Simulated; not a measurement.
GaP in the zinc blende type, held in plane at the (110) lattices named and relaxed along the normal at PBE; compressive side, with one nearly matched lattice (AlP, very slightly tensile). Left out are strains over 5 %, unequal in-plane strains and gaps under 0.1 eV.

Computed with PBE (plane waves to 420 eV, PAW). No spin–orbit coupling; PBE gaps are too small against experiment.

| in-plane lattice of | in-plane strain (%) | PBE gap (eV) |
|---|---|---|
| Si -3 % | -3.610 | 0.87 |
| Si -2 % | -2.610 | 1.14 |
| Si -1 % | -1.620 | 1.38 |
| ZnS | -1.130 | 1.48 |
| Si | -0.6300 | withheld |
| AlP | 0.04000 | 1.57 |

### Question
Fit y = a + b x to the rows shown by least squares, with x the second column and y the third, and predict the withheld row.

### Answer
The fit gives a = 1.641 and b = 0.198, with a root-mean-square miss of 0.059 on the rows shown. At x = -0.6300 it predicts 1.52; the run gives 1.53, a miss of -0.01.
